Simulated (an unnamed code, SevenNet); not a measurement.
For Cu₂ZnSnSe₄ (I-42m, No. 121), the machine-learned potential SevenNet-0 (trained on PBE and PBE+U data) gives:

* **lattice constant a**: 5.755 Å
* **lattice parameter c**: 11.553 Å

Problem. What does PBEsol (unnamed code, PAW) give for the same quantities?

Solution. 
- lattice constant a: 5.661 Å (drops by 1.6 %)
- lattice parameter c: 11.310 Å (decreases by 2.1 %)

Changes are worked out from the printed values.

Unless a cell is named, each level is at its own relaxed cell (SevenNet-0 23.91, PBEsol 22.65 Å³/atom).

The unnamed code's density-functional and Hartree–Fock values are scalar-relativistic unless marked +SOC, with PAW data made under PBE.
